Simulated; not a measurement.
Amorphous C$_{60}$N$_{6}$, 66 atoms at 2.18 g/cm³, one PBE-relaxed geometry, zone centre. Methods: PBE-D3(BJ), scalar-relativistic without spin-orbit coupling; r2SCAN, scalar-relativistic without spin-orbit coupling. Plane waves to 420 eV (r2SCAN 500 eV). At PBE the levels at the filled edge of the gap are localised (band-tail or defect states). So small a spacing is near the smearing width and the bands' dispersion over the mesh, so it is a value of this cell and mesh.

It comes from a melt-quench run on a machine-learned potential (CHGNet), relaxed afterwards by DFT. N atoms were pushed apart under 1.9 Å during the dynamics, to hinder bonds among them. The hot cell started wider than the set density and was brought back towards it in steps. It is the lowest in DFT energy of 2 quenches. It is a model cell: composition and starting density were chosen by hand, and all elements were melted together. The geometry includes D3(BJ) dispersion. A short ab initio anneal came between quench and relaxation. Its density started from a set value of 2.76 and ended at 2.18 g/cm³. The quench (nominally 790 K/ps over its main leg) was far faster than any real one, so the model tends to hold more defects than a real film. One small periodic cell is one sample of the glass; other quenches scatter about these values. The volume was free in the relaxation, at fixed shape. Stress components on the final sampling reach 6.5 GPa. On a 2×2×2 Γ-centred mesh force components of up to 0.22 eV/Å stay, since the relaxation ran on one k-point at (1/4, 1/4, 1/4).

The relaxation ran on one k-point at (1/4, 1/4, 1/4). At PBE the level gap is 0.11 eV on a 2×2×2 Γ-centred mesh, and the spacing at the zone centre alone 0.26 eV, the latter run without spin polarisation.

Q: What zone-centre spacing does r2SCAN give, roughly, when run with spin polarisation?

A: 0.38 eV (+0.12 eV against PBE); its state has unpaired spins (2 μB per cell), which the PBE run couldn't form, so the shift isn't due to the functional alone. It wasn't checked that this is the lowest spin state.

The highest filled and the lowest empty state spread over these numbers of atoms (participation numbers): PBE: 9.2 and 15.4; r2SCAN: 32.3 and 9.1.
